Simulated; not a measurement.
**Several settings converged on the (100) slab of YN (cut from a parent of space group no. 225; 8 atoms in the cell)**

```
CELL_PARAMETERS angstrom
      3.43343     0.00000     0.00000
     -3.43343     3.43343     0.00000
      0.00000     0.00000    21.28339
ATOMIC_POSITIONS crystal
  N  0.00000 0.00000 0.32889
  N  0.00000 0.50000 0.44296
  N  0.00000 0.00000 0.55703
  N  0.00000 0.50000 0.67110
  Y  0.00000 0.00000 0.44296
  Y  0.00000 0.50000 0.32889
  Y  0.00000 0.00000 0.67110
  Y  0.00000 0.50000 0.55703
```

Base method: PBE, PAW files (plane waves).

Base settings: basis.ecutwfc = 420 eV; kpoints.mp_grid.grid = 9 9 1; hamiltonian.xc = pbe; hamiltonian.pseudopotentials = {kind: paw} (the program's default PAW files); scf.occupations.method = fermi_dirac; scf.occupations.width = 0.01 eV.

The count of work is k-points × plane waves × bands × iterations; it is no time. 

**The k-point mesh**

Only quantities that move along the ladder and can be compared are tabulated.

```csv
kpoints.mp_grid.grid,free energy less the last step's (meV/atom),largest difference of a force vector from the last step's (eV/Å),gap on the mesh (eV),count of work / last
3 3 1,39.56,0.130,0.142,0.036
4 4 1,11.54,0.054,0.172,0.066
5 5 1,4.08,0.024,0.185,0.066
6 6 1,1.81,0.014,0.190,0.11
7 7 1,0.88,0.008,0.194,0.11
8 8 1,0.46,0.006,0.196,0.16
9 9 1,0.25,0.004,0.197,0.16
10 10 1,0.15,0.003,0.198,0.23
11 11 1,0.09,0.002,0.199,0.23
13 13 1,0.04,0.001,0.199,0.31
16 16 1,0.01,0.000,0.200,0.49
18 18 1,0.00,0.000,0.200,0.60
21 21 1,0.00,0.000,0.200,0.73
25 25 1,0.00,0.000,0.200,1.0
```

Coarsest kpoints.mp_grid.grid that holds the free energy within 2 meV/atom of the last step, with all finer ones: 6 6 1, at 0.11 of the last step's count of work; the step before is off by 4.1 meV/atom.

Coarsest kpoints.mp_grid.grid that holds the forces within 0.02 eV/Å of the last step, with all finer ones: 6 6 1, at 0.11 of the last step's count of work; the step before is off by 0.024 eV/Å.

**The depth of the slab**

On a (100) slab of YN (cut from a parent of space group no. 225; 4 atoms in the cell), and deeper slabs.

The mesh stays at the base's, so the ladder's end is converged at best in this setting alone.

Only quantities that move along the ladder and can be compared are tabulated.

| atoms | gap on the mesh (eV) | count of work / last |
|---|---|---|
| 4 | 0.621 | 0.051 |
| 8 | 0.197 | 0.16 |
| 12 | 0.093 | 0.30 |
| 16 | 0.064 | 0.51 |
| 20 | 0.055 | 0.73 |
| 24 | 0.053 | 1.0 |

Smallest size that holds the gap on the mesh within 0.02 eV of the last step, with all finer ones: 16; the step before is off by 0.041 eV.

On the base run: the starting cell has typed, rounded lattice constants, without a prior relaxation at this level. The slab is cut from that crystal, and its faces are unrelaxed. Its lattice was rescaled by up to half a per cent. Spin polarisation is off, though cut faces can carry moments; a gap of a slab can lie between surface states.

Keys are those of the program.
